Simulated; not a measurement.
The reference is MoS2 in the 2H-MoS2 type structure (space group P6_3/mmc, No. 194; a = 3.1090 Å, c = 11.7086 Å; layered, stacked along the Cartesian z axis).

Method: PBEsol-D3(BJ), PAW, 420 eV (no spin-orbit coupling), earlier PAW set.

One change was made to it. Results:

| quantity | base | after |
|---|---|---|
| shortest interatomic distance | 2.380 Å | 2.656 Å |
| band gap | 0.52 eV | zero |

Q: Name the change that was made.
(A) Mo → W
(B) S → Ir
(C) Mo → Ir

A: B, S → Ir. For comparison, the shortest interatomic distance in the other runs: Mo → Ir gives 2.374 Å; Mo → W gives 2.389 Å.

With W present, leaving out spin-orbit coupling can change the band edges. Stability against distortions was not tested. As relaxed here, MoIr2 and IrS2 are hypothetical phases, not in the database extracts checked. All final runs are without spin polarisation. MoIr2 changed shape or symmetry markedly on relaxing and may have left the parent's structure type. IrS2 has a high density of states at the Fermi level and may be magnetic at this level.
